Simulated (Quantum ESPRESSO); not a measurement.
Quantum ESPRESSO is run on SiS2 (Ibam, 6 atoms in the cell), and the run fails. The aim is a self-consistent single point with DFT, PBE, plane waves, PseudoDojo stringent norm-conserving (PBE) pseudopotentials.

Cell that was meant: a = 6.1824 Å, b = 6.1824 Å, c = 6.1824 Å, α = 126.51°, β = 78.94°, γ = 126.64°.

Part of the input:

```fortran
/
&electrons
 conv_thr = 1e-10
 electron_maxstep = 3
 mixing_beta = 0.3
/
ATOMIC_SPECIES
```

The program printed (abridged):

```
     Self-consistent Calculation

     iteration #  1     ecut=    60.00 Ry     beta= 0.30

---- Real-time Memory Report at c_bands before calling an iterative solver
           192 MiB given to the printing process from OS
           168 MiB allocation reported by mallinfo(arena+hblkhd)
------------------

     Threshold (ethr) on eigenvalues was too large:
     Diagonalizing with lowered threshold

---- Real-time Memory Report at c_bands before calling an iterative solver
           202 MiB given to the printing process from OS
   [... lines left out ...]
           184 MiB allocation reported by mallinfo(arena+hblkhd)
------------------

     total energy              =    -105.22926665 Ry
     estimated scf accuracy    <       0.06942942 Ry

     iteration #  3     ecut=    60.00 Ry     beta= 0.30

---- Real-time Memory Report at c_bands before calling an iterative solver
           221 MiB given to the printing process from OS
           185 MiB allocation reported by mallinfo(arena+hblkhd)
------------------

     total energy              =    -105.24082988 Ry
     estimated scf accuracy    <       0.00504643 Ry
     End of self-consistent calculation

     convergence NOT achieved after   3 iterations: stopping

   JOB DONE.
```

Q: Find the mistake and give the fix.

A: The fault is an iteration limit that is too low. The loop is cut before its threshold is met, so whatever is printed at the end is not self-consistent. To fix it, raise the limit, or leave it to the default. The run ended unconverged after 3 iterations.

An input that runs soundly differs in these lines (not the only fix; some lines may just follow from the change or write a value another way):
```diff
- electron_maxstep = 3
```

With that input, the run converged in 14 iterations: free energy E − TS -1431.8802 eV; top of the valence band (on the code's own zero) 2.96 eV; gap on the k-point mesh 2.82 eV; pressure 2.38 GPa; largest force (vector length) 0.290 eV/Å (DFT, PBE, plane waves, PseudoDojo stringent norm-conserving (PBE) pseudopotentials).

On the sound input: the starting cell comes from a database of published, mostly measured structures (it also holds non-ambient and calculated ones), without a prior relaxation at this level.
